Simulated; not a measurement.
```yaml
crystal:
  lattice:
    - [0.04834, 3.30438, 3.30438]
    - [3.30438, 0.04834, 3.30438]
    - [3.30438, 3.30438, 0.04834]
  atoms:
    - { symbol: Sn, position: [0.00132, 0.00132, 0.00132] }
    - { symbol: Sn, position: [0.24868, 0.24868, 0.24868] }
```

Computed with PBEsol, rigid bands (plane waves, PAW, scalar-relativistic). Condition of this run: uniaxial stress along [111] of -1 GPa (compression positive) (the target of the relaxation). Geometry: cell and atoms relaxed with PBEsol, then loaded as said.

Is this a good metal at this level?

No. No gap is resolved, and few carriers conduct, as in a semimetal or a zero-gap semiconductor. N(E_F) = 0.139 states/eV a cell at 300 K and the Drude plasma energy along each Cartesian axis is 1.35 eV, against 9 to 13 eV for Cu, Ag and Al at such levels. Both values are rough, since the 12×12×12 k-mesh resolves so small a Fermi surface poorly.

Spin-orbit coupling is left out; it can open or close a small gap.
